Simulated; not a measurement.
Consider TiO$_{2}$ in the anatase structure (space group I4_1/amd, No. 141).

```yaml
crystal:
  lattice:
    - [-1.89940, 1.89940, 4.85040]
    - [1.89940, -1.89940, 4.85040]
    - [1.89940, 1.89940, -4.85040]
  atoms:
    - { symbol: Ti, position: [0.50000, 0.50000, 0.00000] }
    - { symbol: Ti, position: [0.25000, 0.75000, 0.50000] }
    - { symbol: O, position: [0.29355, 0.29355, 0.00000] }
    - { symbol: O, position: [0.04355, 0.54355, 0.50000] }
    - { symbol: O, position: [0.45645, 0.95645, 0.50000] }
    - { symbol: O, position: [0.70645, 0.70645, 0.00000] }
```

Cartesian axes are those of the cell as printed.

The values are results of PBE (plane waves to 420 eV, PAW, no SOC), not measurements.

Strains are applied to the cell and any free atomic positions relax; under biaxial strain the out-of-plane vector relaxes too.

One change was made to it. Results:

```
quantity                base    after
-------------------  -------  -------
smallest direct gap  2.43 eV  2.30 eV
band gap             2.13 eV  2.08 eV
```

Which of these changes matches the shifts?
A. biaxial strain −3.66 %, plane normal [001], relaxed out of plane
B. isotropic strain −5.69 %
C. isotropic strain +0.20 %
D. tensor shear ε_xy = −3.20 %
E. biaxial strain −4.24 %, plane normal [001], relaxed out of plane

D, tensor shear ε_xy = −3.20 %. For comparison, the smallest direct gap in the other runs: biaxial strain −4.24 %, plane normal [001], relaxed out of plane gives 2.81 eV; isotropic strain +0.20 % gives 2.42 eV; isotropic strain −5.69 % gives 2.77 eV; biaxial strain −3.66 %, plane normal [001], relaxed out of plane gives 2.75 eV.

Whether these cells are dynamically stable was not tested. All final runs are without spin polarisation.

The program is a quantum-chemistry and plane-wave code.
